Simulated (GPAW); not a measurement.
A self-consistent single point of a sheet of CdI2 (3 atoms in the cell) with GPAW.

Method of the run: PW91, GPAW PAW datasets PW91 (made by gpaw-setup) (plane waves; GPAW).

```yaml
crystal:
  lattice:
    - [4.16029, 0.00000, 0.00000]
    - [-2.08014, 3.60291, 0.00000]
    - [0.00000, 0.00000, 17.44736]
  atoms:
    - { symbol: Cd, position: [0.00000, 0.00000, 0.50000] }
    - { symbol: I, position: [0.33333, 0.66667, 0.59879] }
    - { symbol: I, position: [0.66667, 0.33333, 0.40121] }
```

Reference input (self-consistent single point, DFT LDA (Perdew-Wang 92), plane waves, GPAW PAW datasets LDA (gpaw-data 1.0.1)): mode = pw; ecut = 600 eV; xc = LDA; kpts = 9 9 1; mesh shift (steps) = 0 0 0; occupations.name = fermi-dirac; occupations.width = 0.136 eV; nbands = -9; convergence.forces = 0.001 eV/Å; symmetry.symmorphic = false; symmetry.tolerance = 0.0005; maxiter = 120. This run's input differs from it in these lines:

```diff
@@ -14,7 +14,7 @@
 calc = GPAW(mode={'name': 'pw', 'ecut': 600},
-            xc='LDA',
+            xc='PW91',
             kpts=(9, 9, 1),
             occupations={'name': 'fermi-dirac', 'width': 0.136},
-            nbands=-9,
-            convergence={'forces': 0.001},
+            nbands=-6,
+            convergence={'forces': 0.001, 'bands': -4},
             symmetry={'symmorphic': False, 'tolerance': 0.0005},
```

Its files differ too (potentials: GPAW PAW datasets PW91 (made by gpaw-setup)).

Log, with long lists cut:

```
     iter     time        total  log10-change:
                         energy   eigst   dens  force
iter:   1 --:--:--    -6.052451   +0.02
iter:   2 --:--:--    -5.976883   -0.67  -1.31
iter:   3 --:--:--    -5.771598   -1.33  -1.36
iter:   4 --:--:--    -5.776211   -2.14  -1.57
iter:   5 --:--:--    -5.747785   -2.07  -1.68
iter:   6 --:--:--    -5.746750   -2.79  -2.07
iter:   7 --:--:--    -5.740701c  -3.16  -2.21
iter:   8 --:--:--    -5.740921c  -4.03  -2.94
iter:   9 --:--:--    -5.740458c  -4.06  -2.98
iter:  10 --:--:--    -5.740439c  -5.43  -3.28
iter:  11 --:--:--    -5.740417c  -6.06  -3.64
iter:  12 --:--:--    -5.740409c  -6.38  -3.68
iter:  13 --:--:--    -5.740396c  -6.16  -3.78
iter:  14 --:--:--    -5.740392c  -6.63  -3.93
iter:  15 --:--:--    -5.740385c  -6.25  -3.98
iter:  16 --:--:--    -5.740385c  -6.70  -4.07c
iter:  17 --:--:--    -5.740384c  -7.76c -4.11c
iter:  18 --:--:--    -5.740384c  -8.23c -4.26c -2.56
iter:  19 --:--:--    -5.740384c  -7.99c -4.33c -3.08c
Converged after 19 iterations.

Dipole moment: (-0.000000, 0.000000, 0.000000) |e|*Ang

Energy contributions relative to reference atoms: (reference = -539313.617093)

Kinetic:        +26.683627
Potential:      -23.670925
External:        +0.000000
XC:              -8.763975
Entropy (-ST):   -0.000093
Local:           +0.010935
SIC:             +0.000000
--------------------------
Free energy:     -5.740431
Extrapolated:    -5.740384

Showing only first 2 kpts
 Kpt  Band  Eigenvalues  Occupancy
  0    11     -2.47153    1.99985
  0    12     -2.47152    1.99985
  0    13      0.52861    0.00001
  0    14      2.07160    0.00000

  1    11     -2.88077    1.99999
  1    12     -2.48378    1.99986
  1    13      0.87291    0.00000
  1    14      2.55738    0.00000

Fermi level: -1.17812

Gap: 2.494 eV
Transition (v -> c):
   [... lines left out ...]
Direct gap: 2.753 eV
Transition at: (s=0, k=9, n=12, [0.44, 0.00, 0.00])
Energy (eV): -5.740384

Forces in eV/Ang:
  0 Cd    0.00000    0.00000    0.00000
  1 I     0.00000    0.00000    0.30383
  2 I     0.00000   -0.00000   -0.30383

Stress tensor:
    -0.007094     0.000000     0.000000
     0.000000    -0.007094    -0.000000
     0.000000    -0.000000    -0.003985
Stress (GPa, Voigt): [-1.1366 -1.1366 -0.6384 -0.      0.      0.    ]
```

The run converged in 19 iterations. GPAW prints stress with tension positive. Against the reference run the force on the iodine atoms changes direction: from 0.181 eV/Å towards the Cd plane with LDA to 0.304 eV/Å away from it with PW91.

The starting cell was generated: these elements placed on a structure prototype, without a prior relaxation; it need not be a known phase or ordering of this composition. Its lattice was rescaled in the plane by a random factor within 2.5 % of one. Spin-orbit coupling is off.

Cost on one core of a shared machine: roughly 60 s.
